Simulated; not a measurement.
**A computed series for VBiO4: response to strain**

Consider VBiO$_{4}$ (space group I4_1/a, No. 88; a = 5.121 Å, c = 11.623 Å). Axes: x, y, z lie along a, b, c of the conventional cell.

Strains are applied to the cell and any free atomic positions relax.

Method: r2SCAN (PAW, no spin-orbit coupling), earlier PAW set.

Notes on the quantities. pressure: mean of the normal stresses, compression positive; energy relative to the base: free energy F.

```json
[
 {"change": "base", "shortest interatomic distance": "3.256 bohr", "pressure": "0.00 GPa", "band gap": "2.48 eV", "energy relative to the base": "0 meV/atom"},
 {"change": "isotropic strain +1.48 %", "shortest interatomic distance": "3.272 bohr", "pressure": "-5.63 GPa", "band gap": "2.61 eV", "energy relative to the base": "+10 meV/atom"},
 {"change": "isotropic strain +5.16 %", "shortest interatomic distance": "3.306 bohr", "pressure": "-14.92 GPa", "band gap": "2.73 eV", "energy relative to the base": "+112 meV/atom"},
 {"change": "isotropic strain +5.34 %", "shortest interatomic distance": "3.307 bohr", "pressure": "-15.24 GPa", "band gap": "2.73 eV", "energy relative to the base": "+119 meV/atom"},
 {"change": "uniaxial strain ε_xx = +3.53 %", "shortest interatomic distance": "3.197 bohr", "pressure": "-3.24 GPa", "band gap": "2.57 eV", "energy relative to the base": "+7.7 meV/atom"},
 {"change": "uniaxial strain ε_zz = +4.00 %", "shortest interatomic distance": "…", "pressure": "…", "band gap": "…", "energy relative to the base": "+10 meV/atom"}
]
```

**Question.** Complete the table.

**Answer.** 
- uniaxial strain ε_zz = +4.00 %, shortest interatomic distance: 3.265 bohr
- uniaxial strain ε_zz = +4.00 %, pressure: -4.41 GPa
- uniaxial strain ε_zz = +4.00 %, band gap: 2.63 eV

Spin-orbit coupling, missing from the scalar runs, can matter with Bi. Stability against distortions was not tested. Seeded moments were not kept for the base. The final runs are not spin-polarised.
